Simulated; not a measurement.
An input (PBEsol, PAW, cutoff 420 eV, scalar-relativistic without spin-orbit coupling):

Input:
```yaml
crystal:
  lattice:
    - [0, 1.7498821548, 1.7498821548]
    - [1.7498821548, 0, 1.7498821548]
    - [1.7498821548, 1.7498821548, 0]
  atoms:
    - { symbol: C, position: [0, 0, 0] }
    - { symbol: C, position: [0.25, 0.25, 0.25] }
basis: { ecutwfc: 420, ecutrho_ratio: 4, xc_grid: 2, fft_grid_basis: typed }
kpoints: { mp_grid: { grid: [16, 16, 16] } }
hamiltonian:
  xc: pbesol
  dispersion: none
  pseudopotentials: { kind: paw }
scf: { occupations: { method: fermi_dirac, width: 0.05 } }
relax: { f_tol: 0.01, max_steps: 60, cell: { stress_tol: 0.02, p_target: 30 } }
output: { forces: true, stress: true }
checkpoint: { write: state.ck, write_every: 1000 }
```

**Question.** Which symmetry and how many k-points will the program report, and about how many plane waves at Γ?

**Answer.** Space group Fd-3m (ITA 227) with 48 operations, k-points 145 of 4096, and 181 plane waves at Γ.

Load acts through the strain it causes; cell and atoms are relaxed under it. Stability against distortions was not tested. Competing high-pressure phases were not computed. The cell was made from C in the diamond structure (space group Fd-3m, No. 227) by this change: pressure 30 GPa.
